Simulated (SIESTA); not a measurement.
## A self-consistent single point of SrTe (Fm-3m, 2 atoms in the cell) with SIESTA

Level of theory: GGA PBE, numerical atomic orbitals TZP, PseudoDojo PBE standard norm-conserving potentials (rewritten from UPF to PSML) run with SIESTA 5.4.2.

Input:

```
# files in the folder: Sr.psml Te.psml (PseudoDojo PBE standard)
SystemName  SrTe
SystemLabel siesta

NumberOfAtoms                2
NumberOfSpecies              2
%block ChemicalSpeciesLabel
  1 38 Sr
  2 52 Te
%endblock ChemicalSpeciesLabel
LatticeConstant              1.0 Ang
%block LatticeVectors
     0.000000000    3.394427000    3.394427000
     3.394427000    0.000000000    3.394427000
     3.394427000    3.394427000    0.000000000
%endblock LatticeVectors
AtomicCoordinatesFormat      ScaledCartesian
%block AtomicCoordinatesAndAtomicSpecies
     0.000000000    0.000000000    0.000000000  1
     3.394427000    3.394427000    3.394427000  2
%endblock AtomicCoordinatesAndAtomicSpecies

XC.functional                GGA
XC.authors                   PBE
PAO.BasisSize                TZP
PAO.EnergyShift              0.005 Ry
MeshCutoff                   350 Ry
%block kgrid.MonkhorstPack
    9   0   0  0.0
    0   9   0  0.0
    0   0   9  0.0
%endblock kgrid.MonkhorstPack
OccupationFunction           FD
ElectronicTemperature        10 K

MaxSCFIterations             150
SCF.Mixer.Method             Pulay
SCF.Mixer.Weight             0.1
SCF.Mixer.History            6
SCF.DM.Tolerance             1.0E-04
Diag.ParallelOverK           true
WriteForces                  true
```

Output (repeated stretches shortened):

```
reinit: Reading from file input.fdf

reinit: System Name: SrTe
reinit: System Label: siesta

coor:   Atomic-coordinates input format  =     Cartesian coordinates
coor:                                          (in units of alat)

siesta: Atomic coordinates (Bohr) and species
siesta:      0.00000   0.00000   0.00000  1        1
siesta:      6.41454   6.41454   6.41454  2        2

siesta: System type = bulk

initatomlists: Number of atoms, orbitals, and projectors:      2    32    51

siesta: ******************** Simulation parameters ****************************
redata: Spin configuration                          = none
redata: Time-Reversal Symmetry                      = T
redata: Number of Atomic Species                    =        2
redata: Mesh Cutoff                                 =   350.0000 Ry
redata: Net charge of the system                    =     0.0000 |e|
redata: Min. number of SCF Iter                     =        0
redata: Max. number of SCF Iter                     =      150
redata: SCF convergence failure will abort job
redata: SCF mix quantity                            = Hamiltonian
redata: Mix DM or H after convergence               =   F
redata: Recompute H after scf cycle                 =   F
redata: Mix DM in first SCF step                    =   T
redata: No kicks to SCF
redata: DM Mixing Weight for Kicks                  =     0.5000
redata: Require Harris convergence for SCF          =   F
redata: Harris energy tolerance for SCF             =     0.000100 eV
redata: Require DM convergence for SCF              =   T
redata: DM tolerance for SCF                        =     0.000100
redata: Require EDM convergence for SCF             =   F
redata: EDM tolerance for SCF                       =     0.001000 eV
redata: Require H convergence for SCF               =   T
redata: Hamiltonian tolerance for SCF               =     0.001000 eV
redata: Require (free) Energy convergence for SCF   =   F
redata: (free) Energy tolerance for SCF             =     0.000100 eV
redata: Using DFT-D3 dispersion                     =   F
redata: Using Saved Data (generic)                  =   F
redata: Method of Calculation                       = Diagonalization
redata: Electronic Temperature                      =    10.0000 K
redata: Number of TDED substeps                     =        3
redata: Dynamics option                             = Single-point calculation
redata: Save all siesta data in one NC              =   F
redata: ***********************************************************************

%block SCF.Mixers
  Pulay
%endblock SCF.Mixers

%block SCF.Mixer.Pulay
  # Mixing method
  method pulay
  variant stable

  # Mixing options
  weight 0.1000
  weight.linear 0.1000
  history 6
%endblock SCF.Mixer.Pulay

DM_history_depth set to one: no extrapolation allowed by default for geometry relaxation
Size of DM history Fstack: 1
Total number of electrons:    26.000000
Total ionic charge:    26.000000

* ProcessorY, Blocksize:    1  33

* Orbital distribution balance (max,min):    32    32

 Kpoints in:          405 . Kpoints trimmed:          365

siesta: k-grid: Number of k-points = 365
siesta: k-points from Monkhorst-Pack grid
siesta: k-cutoff (effective) =    21.602 Ang
siesta: k-point supercell and displacements
siesta: k-grid:     9     0     0      0.000
siesta: k-grid:     0     9     0      0.000
siesta: k-grid:     0     0     9      0.000

diag: Algorithm                                     = D&C
diag: Parallel over k                               =   F
diag: Use parallel 2D distribution                  =   F
diag: Parallel block-size                           = 33
diag: Parallel distribution                         =     1 x     1
diag: Used triangular part                          = Lower
diag: Absolute tolerance                            =  0.100E-15
diag: Orthogonalization factor                      =  0.100E-05
diag: Memory factor                                 =  1.0000

superc: Internal auxiliary supercell:     7 x     7 x     7  =     343
superc: Number of atoms, orbitals, and projectors:    686  10976  17493

                        Single-point calculation

superc: Internal auxiliary supercell:     7 x     7 x     7  =     343
superc: Number of atoms, orbitals, and projectors:    686  10976  17493

outcell: Unit cell vectors (Ang):
        0.000000    3.394427    3.394427
        3.394427    0.000000    3.394427
        3.394427    3.394427    0.000000

outcell: Cell vector modules (Ang)   :    4.800445    4.800445    4.800445
outcell: Cell angles (23,13,12) (deg):     60.0000     60.0000     60.0000
outcell: Cell volume (Ang**3)        :     78.2221
new_DM -- step:     1
Initializing Density Matrix...

Attempting to read DM from file... Failed...
DM filled with atomic data:

InitMesh: MESH = 48 x 48 x 48 = 110592
InitMesh: Mesh cutoff (required, used) =   350.000   414.489 Ry

stepf: Fermi-Dirac step function

        iscf     Eharris(eV)        E_KS(eV)     FreeEng(eV)     dDmax    Ef(eV) dHmax(eV)
   scf:    1    -3783.123117    -3784.434154    -3784.434154  1.199386 -3.886360  2.448833
   scf:    2    -3784.531599    -3784.483858    -3784.483858  0.025674 -3.805035  2.089830
   scf:    3    -3784.659948    -3784.591106    -3784.591106  0.124249 -4.417716  0.463499
   scf:    4    -3784.598277    -3784.595250    -3784.595250  0.028039 -4.830473  0.093295
   scf:    5    -3784.595481    -3784.595371    -3784.595371  0.002902 -4.808295  0.050926
   scf:    6    -3784.595507    -3784.595450    -3784.595450  0.004969 -4.768484  0.003350
   scf:    7    -3784.595451    -3784.595450    -3784.595450  0.000670 -4.769507  0.003375
   scf:    8    -3784.595451    -3784.595451    -3784.595451  0.000116 -4.770315  0.000197
   scf:    9    -3784.595451    -3784.595451    -3784.595451  0.000028 -4.770547  0.000158

SCF Convergence by DM+H criterion
max |DM_out - DM_in|         :     0.0000279608
max |H_out - H_in|      (eV) :     0.0001581323
SCF cycle converged after 9 iterations

Using DM_out to compute the final energy and forces

siesta: E_KS(eV) =            -3784.5955

siesta: E_KS - E_eggbox =     -3784.5955

siesta: Atomic forces (eV/Ang):
     1    0.000000   -0.000000   -0.000000
     2   -0.000000   -0.000000    0.000000
   Tot   -0.000000   -0.000000   -0.000000
   Max    0.000000
   Res    0.000000    sqrt( Sum f_i^2 / 3N )
   Max    0.000000    constrained

Stress tensor Voigt[x,y,z,yz,xz,xy] (kbar):      -18.01      -18.01      -18.01       -0.19       -0.19       -0.19
(Free)E + p*V (eV/cell)    -3783.7163
Target enthalpy (eV/cell)    -3784.5955

siesta: Program's energy decomposition (eV):
siesta: Ebs     =      -691.437380
siesta: Eions   =      4747.192570
siesta: Ena     =       712.727021
siesta: Ekin    =      1790.289744
siesta: Enl     =      -659.807562
siesta: Eso     =         0.000000
siesta: Edftu   =         0.000000
siesta: DEna    =        14.866617
siesta: DUscf   =         0.404610
siesta: DUext   =         0.000000
siesta: Ex      =      -841.635884
siesta: Ec      =       -54.247427
siesta: Exc     =      -895.883311
siesta: Eharris =     -3784.595451
siesta: Etot    =     -3784.595451
siesta: FreeEng =     -3784.595451

siesta: Stress tensor (static) (eV/Ang**3):
siesta:    -0.011239   -0.000121   -0.000121
siesta:    -0.000121   -0.011239   -0.000121
siesta:    -0.000121   -0.000121   -0.011239

siesta: Cell volume =         78.222090 Ang**3

siesta: Pressure (static):
siesta:                Solid            Molecule  Units
siesta:           0.00012240          0.00012240  Ry/Bohr**3
siesta:           0.01123853          0.01123853  eV/Ang**3
siesta:          18.00610275         18.00610275  kBar
```

The run converged in 9 iterations.

The starting cell comes from a database of computed structures (which also holds hypothetical and non-ambient phases and stackings), without a prior relaxation at this level. Its lattice was rescaled by a random factor within 2.5 % of one. Values carry the incompleteness of an atom-centred basis.
